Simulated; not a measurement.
Ti_Zr in monoclinic ZrO2 (start: the Zr site; 96-site cell, 2×2×2 shifted sampling), Zr-rich (Δμ(Zr) = 0.00 eV, Δμ(Ti) = -0.15 eV, bounded by Ti3O (P-31c); only phases computed here count, gases as isolated molecules at 0 K). Level of theory: PBE, PAW (plane waves to 420 eV). In charge state 0 (not spin-polarised) the formation energy is 1.77 eV. The crystal has 2.77 × 10^22 Zr sites per cm³.

Question: Estimate the equilibrium concentration at 1300 K in the dilute limit, leaving out vibrational entropy and degeneracy.

Answer: kT = 0.1120 eV; c = N exp(−E_f / kT) = 2.77 × 10^22 × exp(−15.8) ≈ 4 × 10^15 cm^-3. An error of 0.2 eV in E_f moves this by a factor of 6.
